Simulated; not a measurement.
An input (Kohn–Sham DFT with the PBEsol-D3(BJ) functional, run with PAW and 420 eV plane waves, no SOC):

Input:
```yaml
crystal:
  lattice:
    - [3.4707384873, 0, 0]
    - [-1.7353692437, 3.0987089689, 0]
    - [0, 0, 5.5401331288]
  atoms:
    - { symbol: Zr, position: [0, 0, 0] }
    - { symbol: S, position: [0.3333333333, 0.6666666667, 0.2647334038] }
    - { symbol: S, position: [0.6666666667, 0.3333333333, 0.7352665962] }
basis: { ecutwfc: 420, ecutrho_ratio: 4, xc_grid: 2, fft_grid_basis: typed }
kpoints: { mp_grid: { grid: [11, 11, 6] } }
hamiltonian:
  xc: pbesol
  dispersion: d3bj
  pseudopotentials: { kind: paw }
scf: { occupations: { method: fermi_dirac, width: 0.05 }, convergence: { dr2_threshold: 0.0000000003 } }
relax: { f_tol: 0.005, max_steps: 50 }
output: { forces: true, stress: true }
checkpoint: { write: state.ck, write_every: 1000 }
```

Task: Which symmetry and how many k-points will the program report, and about how many plane waves at Γ?

Result: Space group C2/m (ITA 12) with 4 operations, k-points 204 of 726, and 1137 plane waves at Γ.

Task: And the final pressure?

Result: 1.98 GPa (compression positive).

The cells carry an imposed strain or load. Whether these cells are dynamically stable was not tested. All final runs are without spin polarisation. The cell was made from ZrS$_{2}$ in the CdI2 type structure (space group P-3m1, No. 164; layered, stacked along the Cartesian z axis) by this change: uniaxial strain ε_xx = −3.00 %.
